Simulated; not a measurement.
## Ag: response to strain

Start from Ag in the fcc (Cu type) structure (space group Fm-3m, No. 225; a = 4.104 Å; relaxed with 0.1 eV smearing). Axes: x, y, z lie along the cube axes.

Strains are applied to the cell and any free atomic positions relax; under biaxial strain the out-of-plane vector relaxes too.

Method: Kohn–Sham DFT with the r2SCAN functional, run with PAW and 500 eV plane waves, spin-orbit coupling left out.

Notes on the quantities. energy relative to the base: free energy F.

```json
[
 {"case": "base", "out-of-plane strain": "–", "shortest interatomic distance": "2.902 Å", "energy relative to the base": "0 meV/atom"},
 {"case": "biaxial strain −2.50 %, plane normal [111], relaxed out of plane", "out-of-plane strain": "+2.23 %", "shortest interatomic distance": "2.830 Å", "energy relative to the base": "+13 meV/atom"},
 {"case": "biaxial strain −2.08 %, plane normal [111], relaxed out of plane", "out-of-plane strain": "+1.85 %", "shortest interatomic distance": "2.842 Å", "energy relative to the base": "+9.1 meV/atom"},
 {"case": "biaxial strain −1.67 %, plane normal [111], relaxed out of plane", "out-of-plane strain": "___", "shortest interatomic distance": "___", "energy relative to the base": "+5.7 meV/atom"},
 {"case": "biaxial strain −1.25 %, plane normal [111], relaxed out of plane", "out-of-plane strain": "+1.11 %", "shortest interatomic distance": "___", "energy relative to the base": "+3.1 meV/atom"},
 {"case": "biaxial strain −0.83 %, plane normal [111], relaxed out of plane", "out-of-plane strain": "+0.74 %", "shortest interatomic distance": "2.878 Å", "energy relative to the base": "___"},
 {"case": "biaxial strain −0.42 %, plane normal [111], relaxed out of plane", "out-of-plane strain": "+0.37 %", "shortest interatomic distance": "2.890 Å", "energy relative to the base": "+0.3 meV/atom"}
]
```

Problem. What belongs in the blanks?

Solution. 
- biaxial strain −1.67 %, plane normal [111], relaxed out of plane, out-of-plane strain: +1.48 %
- biaxial strain −1.67 %, plane normal [111], relaxed out of plane, shortest interatomic distance: 2.854 Å
- biaxial strain −1.25 %, plane normal [111], relaxed out of plane, shortest interatomic distance: 2.866 Å
- biaxial strain −0.83 %, plane normal [111], relaxed out of plane, energy relative to the base: +1.3 meV/atom

No phonon test of stability was made.
